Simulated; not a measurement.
# A computed series for LuNi2B2C: pressure series

The reference is LuNi$_{2}$B$_{2}$C (space group I4/mmm, No. 139; non-magnetic; a cell from a computed database, its experimental status unchecked).

```xyz
6
Lattice="-1.7130 1.7130 5.2397 1.7130 -1.7130 5.2397 1.7130 1.7130 -5.2397" Properties=species:S:1:pos:R:3 pbc="T T T"
Lu     0.0000     0.0000     0.0000
Ni     0.0000     1.7130     2.6198
Ni     1.7130     0.0000     2.6198
B      0.0000     0.0000     3.7509
B      0.0000     0.0000     6.7285
C      0.0000     0.0000     5.2397
```

Cell and atoms are relaxed at each pressure.

The values are results of PBEsol, no spin-orbit coupling, not measurements.

Notes on the quantities. enthalpy: H = E + PV relative to the base's energy.

```csv
change,enthalpy,lattice parameter a,c/a ratio
base,–,3.426 Å,3.059
pressure −2 GPa,-0.13 eV/atom,3.437 Å,3.059
pressure −1 GPa,-0.06 eV/atom,3.432 Å,3.059
pressure 0.3 GPa,+0.02 eV/atom,3.424 Å,3.059
pressure 0.7 GPa,+0.04 eV/atom,3.422 Å,3.059
pressure 1.5 GPa,+0.10 eV/atom,3.418 Å,3.060
pressure 3 GPa,+0.19 eV/atom,3.410 Å,3.059
pressure 5 GPa,+0.32 eV/atom,3.400 Å,3.059
pressure 7.5 GPa,+0.47 eV/atom,3.388 Å,3.059
pressure 10 GPa,+0.63 eV/atom,…,3.058
```

Some entries are withheld; estimate them.


- pressure 10 GPa, lattice parameter a: 3.376 Å

Load acts through the strain it causes; cell and atoms are relaxed under it. Whether these cells are dynamically stable was not tested. Competing high-pressure phases were not computed. Seeded moments were not kept for the base. The final runs are not spin-polarised. An odd electron count without spin: LuNi2B2C. LuNi2B2C has a high density of states at the Fermi level and may be magnetic at this level.
